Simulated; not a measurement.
## Si/GaP (001) superlattice on GaP, mixed-cation interfaces in a 1x2 pattern

A (001) superlattice of 6 double layers of Si and 6 of GaP (Si in the diamond structure, GaP in zinc blende), in-plane lattice that of GaP; at each interface one plane holds the two cations half and half, in a 1x2 pattern; the cell holds Ga12Si24P12. The two interfaces aren't equivalent: the Ga–P bonds of the mixed plane run along the doubled axis at one and across it at the other, so a field can remain across the layers and the gap can depend on their thickness.

Values marked by level come from PBE (plane waves to 420 eV, PAW); r2SCAN (plane waves to 500 eV, PAW). Geometries and values that name no level are of the first. Spin–orbit coupling is left out; PBE gaps are too small against experiment. Its k-point mesh 6×3×1, Fermi–Dirac width 0.01 eV.

| Quantity | Value |
|---|---|
| period | 32.79 Å |
| in-plane lattice vector | 3.894 Å |
| strain of bulk Si held on this lattice, in plane and along the normal | +0.67 %, then -0.52 % |
| PBE gap of the superlattice over the mesh and listed points off it | 0.07 eV |
| r2SCAN gap of the superlattice over the mesh and listed points off it | 0.22 eV |

```xyz
48
Lattice="3.8939 0.0000 0.0000 0.0000 7.7878 0.0000 0.0000 0.0000 32.7943" Properties=species:S:1:pos:R:3 pbc="T T T"
Ga     0.0000     0.0000    32.8591
Si     0.0000     3.8939    -0.0497
Si     1.9469     0.0000     1.3917
Si     1.9469     3.8939     1.3272
Si     1.9469     1.9475     2.7123
Si     1.9469     5.8403     2.7123
Si     0.0000     1.9760     4.0721
Si     0.0000     5.8118     4.0721
Si     0.0000     0.0000     5.4003
Si     0.0000     3.8939     5.4600
Si     1.9469     0.0000     6.7643
Si     1.9469     3.8939     6.8146
Si     1.9469     1.9301     8.1483
Si     1.9469     5.8577     8.1483
Si     0.0000     1.9297     9.5075
Si     0.0000     5.8580     9.5075
Si     0.0000     0.0000    10.8968
Si     0.0000     3.8939    10.8360
Si     1.9469     0.0000    12.2642
Si     1.9469     3.8939    12.1853
Si     1.9469     1.9870    13.5841
Si     1.9469     5.8008    13.5841
Si     0.0000     1.9527    14.9387
Si     0.0000     5.8351    14.9387
Ga     0.0000     0.0000    16.3269
Si     0.0000     3.8939    16.2443
P      1.9469     0.0000    17.7027
P      1.9469     3.8939    17.6121
Ga     1.9469     1.9301    19.0420
Ga     1.9469     5.8576    19.0420
P      0.0000     1.9766    20.4170
P      0.0000     5.8112    20.4170
Ga     0.0000     0.0000    21.7634
Ga     0.0000     3.8939    21.8220
P      1.9469     0.0000    23.1439
P      1.9469     3.8939    23.1946
Ga     1.9469     1.9298    24.5441
Ga     1.9469     5.8580    24.5441
P      0.0000     1.9256    25.9206
P      0.0000     5.8622    25.9206
Ga     0.0000     0.0000    27.3327
Ga     0.0000     3.8939    27.2573
P      1.9469     0.0000    28.7252
P      1.9469     3.8939    28.6202
Ga     1.9469     1.9972    30.0466
Ga     1.9469     5.7906    30.0466
P      0.0000     1.9929    31.4294
P      0.0000     5.7949    31.4294
```
